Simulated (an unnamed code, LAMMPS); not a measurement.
Crystalline Si, 1000 atoms, one frame of classical dynamics at 800 K, cell scaled from the potential's lattice parameter to the PBE one and held. Cell 27.35 × 27.35 × 27.35 Å, Si1000, 1000 atoms. Prepared with modified Tersoff potential of Kumagai et al. (Si.tersoff.mod) (LAMMPS): 30 ps at 800 K at fixed volume, last frame. The 60 atoms nearest one atom, with forces from PBE, support functions at accuracy medium on the grid of 420 eV (unnamed code) on the whole cell:

```csv
x (Å),y,z,Fx (eV/Å),Fy,Fz
0.000,0.000,0.000,1.82,-0.93,-0.64
-1.108,1.196,-1.569,-1.08,0.46,-0.33
-1.209,-1.585,1.197,-0.01,0.71,0.49
1.531,1.393,1.114,0.19,0.19,0.48
1.576,-1.346,-1.459,0.66,1.70,0.65
-2.379,0.031,2.571,0.62,-0.27,0.49
-2.293,2.756,-0.240,-0.84,-0.45,0.82
-2.515,-2.848,-0.268,0.90,-0.43,0.63
0.288,-2.659,-2.745,0.22,-1.07,-0.61
0.232,-2.876,2.525,-0.06,-0.15,-0.10
0.232,2.878,2.537,0.24,-0.57,-0.82
2.913,0.015,2.510,0.51,0.08,-0.66
0.115,2.669,-2.842,1.07,0.63,-0.33
-2.567,-0.096,-2.993,1.08,0.98,0.25
2.938,-2.719,-0.150,1.19,1.22,-1.10
3.031,2.708,-0.235,-0.31,-0.36,-0.11
-3.769,1.305,1.254,-0.23,0.60,-1.73
-3.693,-1.395,-1.462,-1.72,0.01,-1.51
3.160,0.073,-2.877,-2.18,0.72,0.40
-0.833,1.407,3.999,-1.10,-0.86,-1.11
1.635,-1.479,3.746,-0.61,0.67,0.65
-0.903,-1.280,-4.118,-1.31,-0.72,-0.40
1.777,-4.027,1.144,-1.51,-1.95,1.03
-1.139,-4.147,-1.616,0.46,-0.24,-0.16
-1.156,4.295,1.177,0.65,-0.68,-0.20
1.589,4.059,-1.493,-1.06,-1.03,0.68
4.346,-1.348,1.097,0.74,0.64,0.01
1.627,1.545,-4.302,1.04,-0.94,0.46
4.463,1.641,-1.786,1.28,-0.99,1.00
-5.192,-0.094,-0.257,0.13,1.01,0.49
0.309,-0.141,5.294,0.78,-0.10,-1.17
0.359,-5.419,-0.287,-0.21,0.23,0.77
0.419,-0.094,-5.505,0.07,1.51,-0.58
0.385,5.556,-0.139,-0.66,0.17,-0.08
-3.905,-1.238,3.830,1.01,0.09,0.84
-3.814,-4.136,1.131,0.31,-0.57,-0.02
-3.603,4.215,-1.513,-0.85,-0.09,-0.33
-3.506,1.555,-4.410,-1.40,-0.24,0.65
1.616,4.011,3.946,0.27,0.91,0.59
-1.192,-4.153,3.959,-0.53,0.01,-1.31
5.905,0.015,-0.288,-1.45,0.70,0.29
4.357,1.362,3.812,-0.05,0.07,0.95
1.839,-3.943,-4.073,-1.27,-0.87,0.80
4.292,4.048,1.173,1.14,0.14,0.38
-1.032,4.212,-4.244,-0.54,-0.87,-0.30
4.382,-4.080,-1.397,0.44,-0.50,-0.56
4.394,-1.323,-4.123,1.41,-0.94,-0.25
-5.014,-2.709,2.480,-1.02,-0.26,0.17
-2.431,2.622,5.109,-0.29,0.14,0.59
-2.441,-2.562,5.225,-0.36,-1.12,0.48
-5.211,2.708,2.467,0.03,-0.29,0.28
-4.952,2.913,-3.008,-0.35,-0.84,0.22
-5.084,-2.750,-2.967,0.14,-0.44,0.32
2.984,-2.788,5.083,-0.21,1.31,1.33
-2.473,-5.657,2.307,1.37,-0.01,1.03
-2.227,-2.592,-5.641,-0.42,-0.52,-0.28
2.882,5.180,-2.896,1.56,1.80,-0.45
-3.683,4.048,3.711,-1.43,-0.97,1.17
-2.510,5.558,2.595,1.47,1.23,-0.28
2.988,5.385,2.608,0.76,0.02,0.47
```
